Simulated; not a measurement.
A computed series for WS2: response to strain

Start from WS₂ in the 2H-MoS2 type structure (space group P6_3/mmc, No. 194; a = 3.1543 Å, c = 12.1409 Å; layered, stacked along the Cartesian z axis). Axes: x lies along a and z along c of the hexagonal cell.

Strains are applied to the cell and any free atomic positions relax; under stress the whole cell relaxes.

Levels (PAW, earlier PAW set): PBE-D3(BJ) (420 eV, no spin-orbit coupling); PBEsol-D3(BJ) (420 eV, no spin-orbit coupling).

The base cell above is that of PBE-D3(BJ); each level relaxes its own structures.

Notes on the quantities. energy relative to the base: free energy F.

```tsv
case	energy relative to the base, PBE-D3(BJ)	energy relative to the base, PBEsol-D3(BJ)
uniaxial strain ε_yy = +0.93 %	+1.2 meV/atom	+1.2 meV/atom
uniaxial stress, 8 GPa tension along x	+18 meV/atom	+15 meV/atom
strain tensor (xx, yy, zz, yz, xz, xy) = (−1.23, −0.21, +0.67, +0.41, −0.79, +1.04) %	+5.2 meV/atom	+5.6 meV/atom
```

The two levels differ by at most about 2.7 meV/atom. They put the cases in the same order.

Stability under load was not tested beyond the relaxation.
